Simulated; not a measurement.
Consider CaF₂ in the fluorite structure (space group Fm-3m, No. 225; a = 5.5110 Å).

Now apply this change: every Ca is replaced by Be; the structure is relaxed again.

Computed with PBE, PAW, 420 eV (no spin-orbit coupling), earlier PAW set.

Base, band edges from the VBM (valence, conduction): X 0.00, 8.05; W -0.09, 8.36; L -0.82, 9.26; Γ -0.25, 7.14; K -0.09, 8.30; U -0.09, 8.30 eV.

Task: Give the band edges at the high-symmetry points of the new zone, measured from its valence-band maximum.

Result: 
```csv
point,valence edge (eV),conduction edge (eV)
Γ,-1.15,6.14
X,0.00,9.95
U,-0.14,10.63
K,-0.14,10.63
L,-2.49,10.51
W,-0.19,10.92
```

The gap is 6.14 eV, indirect, X → Γ.

Stability against distortions was not tested. As relaxed here, BeF2 is a hypothetical phase, not in the database extracts checked.
